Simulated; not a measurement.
Output of an unnamed-code run (abridged):

```
WARN output.stress: scf.convergence.dr2_threshold = 1e-7 eV (the SCF's general default) is looser than the 3e-10 eV advised for a printed stress (1e-10 eV for …
WARN output.stress: scf.exx.energy_threshold = 1e-6 eV is looser than the 3e-8 eV advised for a stress under a hybrid functional (1e-8 eV for each atom of the …
WARN dft: RAYON_NUM_THREADS=1 ignored (pool sized by the plan → 1); use --threads N
Pseudopotentials: kind: paw
Pseudopotential: Hf, paw, valence charge 26
Pseudopotential: O, paw, valence charge 6
Crystal: 3 atoms, lattice volume = 30.177 Å³
Basis set: ecut = 420 eV, 609 PW (Γ), exchange–correlation on 48×48×48 points (8 copies of the dense FFT grid, shifted against one another)
Bands: 23, of which v1, the nominal top of the filled ones, is band 19 counted from 1 (18 counted from 0)
Symmetry: 48 space group operations
Space group: Fm-3m (ITA 225), of the structure as read, at distance tolerance 3.1e-5 Å
k-points: 29 of 512
PAW frozen core: Hf, regenerated for the run's functional, and the local potential with it
PAW frozen core: O, regenerated for the run's functional, and the local potential with it
Initial density: superposition of atomic densities (chi_scale 0.1, normalization cell, long waves kept (reshape's long-wave potential 0.00 eV rms))
Initial wavefunctions: pseudopotential atomic-orbital guess
Eigensolver: davidson
Functional: x = pbe(κ = 0.804, μ = 0.2195149727645171), c = pbe(β = 0.06672455060314922), warm-up for x = 0.75 pbe(κ = 0.804, μ = 0.2195149727645171) + 0.25 exact, c = pbe(β = 0.06672455060314922)
   [... inner SCF lines left out ...]
SCF 1 stopped early in 6 iterations: F = -16862.023926 eV  dr2 = 2.38e-5
Functional: x = 0.75 pbe(κ = 0.804, μ = 0.2195149727645171) + 0.25 exact, c = pbe(β = 0.06672455060314922)
Exchange kernel: α = 0.2500, full range, Wigner–Seitz truncation, v(0) = 21504.9793 eV·Å³, q-mesh 8×8×8, nearest image of the exchange supercell L = 27.96 Å, …
SCF 2 stopped early in 6 iterations: F = -16860.175621 eV  dr2 = 7.35e-6
hybrid outer 1: dexx = +2.433e-2 eV, tail = 1.06e-3 eV
Exchange kernel: α = 0.2500, full range, Wigner–Seitz truncation, v(0) = 21504.9793 eV·Å³, q-mesh 8×8×8, nearest image of the exchange supercell L = 27.96 Å, …
SCF 3 converged in 5 iterations: F = -16860.175158 eV  dr2 = 1.74e-9
hybrid outer 2: dexx = +2.747e-6 eV, tail = 1.53e-7 eV, Δε = 2.96e-3 eV (about 1.12e-4 eV left of the loop's levels)
Exchange kernel: α = 0.2500, full range, Wigner–Seitz truncation, v(0) = 21504.9793 eV·Å³, q-mesh 8×8×8, nearest image of the exchange supercell L = 27.96 Å, …
SCF 4 converged in 2 iterations: F = -16860.175158 eV  dr2 = 4.23e-10
hybrid outer 3: dexx = +2.059e-9 eV, tail = 1.31e-9 eV, Δε = 1.39e-4 eV (about 2.51e-5 eV left of the loop's levels), ΔF = 3.18e-18 eV/Å (tail 3.29e-18)
hybrid SCF converged: 3 outer / 13 inner (+6 warm-up), last move |dexx| = 2.06e-9 eV, tail = 1.31e-9 eV
Stability not checked (fock_operator)
Free energy (F): -16860.175158 eV
Frozen-core exchange: fock
Harris-Foulkes:  -16860.175158 eV  (|F-HF|=7.64e-11)
Internal energy: -16860.175158 eV  (E = F + TS)
E sigma→0 (E₀):  -16860.175158 eV
Fermi energy:    18.080602 eV
--- Per-component energies (eV) ---
  E_band       = -46.360085
  E_kinetic    = 748.647766
  E_local      = -6740.043443  (includes V_loc(G=0)·N_el)
  E_nonlocal   = 154.435077
  E_hartree    = 3239.755503
  E_xc         = -316.271242
  E_vxc        = -338.722048  (∫ρ·V_xc dr)
  E_exx        = -171.159081  (= α·E_x^exact, valence–valence)
  E_paw        = -7937.087250  (= ΣΔE_a)
  E_vpaw       = -7.871722  (= ΣTr[D̂ρ^β])
  E_aug_tail   = 0.001633  (compensation charges beyond the density's cutoff)
  E_ewald      = -5839.515904
  E_core_change = 1.061781  (= ΣΔE_core)
  E_smearing   = -0.000000  (= −TS)
  E_closure    = -0.000000  (closes the sum)
  Σ components = -16860.175158   (vs F -16860.175158, Δ=0.00e0)
--- Forces (eV/Å), atoms counted from 1 ---
  atom   1  Hf     0.00000000     0.00000000     0.00000000
   [... zero for the other atoms too ...]
  max |Σ_I F_I| component: 1.45e-18 eV/Å
--- Stress (GPa, compression-positive) ---
       21.755249      -0.000000       0.000000
        0.000000      21.755249       0.000000
        0.000000       0.000000      21.755249
  P = ⅓ Tr σ = 21.7552 GPa (217.552 kbar)
  The stress holds the Pulay correction. Without it, at fixed plane waves, as pw.x and ABINIT print it: P = 21.2919 GPa
--- Band table (eV; the first three rows and the last of 29) ---
  k-point 0: bands = ["-48.4693", "-15.6145", "-15.6145", "-15.6145", "-6.1242", "-2.7997", "1.6929", "1.6929", "1.6929", "1.7681", "1.7681", "1.7681", "2.0590", "8.5293", "8.5293", "8.5293", "14.1856", "14.1856", "14.1856", "21.3961", "21.3961", [...]
  k-point 1: bands = ["-48.4654", "-15.7417", "-15.6276", "-15.6276", "-5.8426", "-2.9667", "1.6968", "1.6968", "1.6980", "1.7615", "1.7615", "1.7682", "1.9881", "8.7144", "8.7144", "9.0695", "13.6978", "13.8689", "13.8689", "21.7411", "21.7411", [...]
  k-point 2: bands = ["-48.4562", "-16.0279", "-15.6591", "-15.6591", "-5.2157", "-3.2736", "1.7045", "1.7045", "1.7134", "1.7488", "1.7488", "1.7685", "1.8686", "9.1644", "9.1644", "10.2859", "12.6821", "13.2737", "13.2737", "22.2776", "22.2776", [...]
  k-point 28: bands = ["-48.4344", "-16.1476", "-16.1476", "-15.8363", "-3.6938", "-3.6938", "1.6946", "1.7220", "1.7294", "1.7315", "1.7315", "1.7663", "1.7663", "8.7590", "9.0403", "11.9004", "11.9004", "13.2211", "14.6436", "22.4599", "23.0286", [...]
```

The structure:

```
CELL_PARAMETERS angstrom
      0.00000     2.47104     2.47104
      2.47104     0.00000     2.47104
      2.47104     2.47104     0.00000
ATOMIC_POSITIONS crystal
  Hf 0.00000 0.00000 0.00000
  O  0.75000 0.75000 0.75000
  O  0.25000 0.25000 0.25000
```

What input produced this log?

Other spellings and defaults could give the same log, and not every line can be read from it. The input that was run (DFT, PBE0, plane waves, PAW files made with PBE):

Unnamed-code input:
```yaml
# HfO2
crystal:
  lattice:
    - [0.00000000, 2.47104200, 2.47104200]
    - [2.47104200, 0.00000000, 2.47104200]
    - [2.47104200, 2.47104200, 0.00000000]
  atoms:
    - { symbol: Hf, position: [0.00000000, 0.00000000, 0.00000000] }
    - { symbol: O, position: [0.75000000, 0.75000000, 0.75000000] }
    - { symbol: O, position: [0.25000000, 0.25000000, 0.25000000] }
basis:
  ecutwfc: 420.0 eV
kpoints:
  mp_grid: { grid: [8, 8, 8] }
hamiltonian:
  xc: pbe0
  pseudopotentials: { paw: { folder: ./paw }, kind: paw }
scf:
  occupations: { method: gaussian, width: 0.02 eV }
output:
  forces: true
  eigenvalues: true
  stress: true
```

The starting cell comes from a database of computed structures (which also holds hypothetical and non-ambient phases and stackings), without a prior relaxation at this level. Its lattice was rescaled by a random factor within 2.5 % of one. Spin-orbit coupling is off. With a pressure of about 22 GPa the cell is away from its equilibrium volume at this level. The unnamed code's pressure includes its estimate of the finite-basis (Pulay) stress.

The unnamed code is an electronic-structure program.
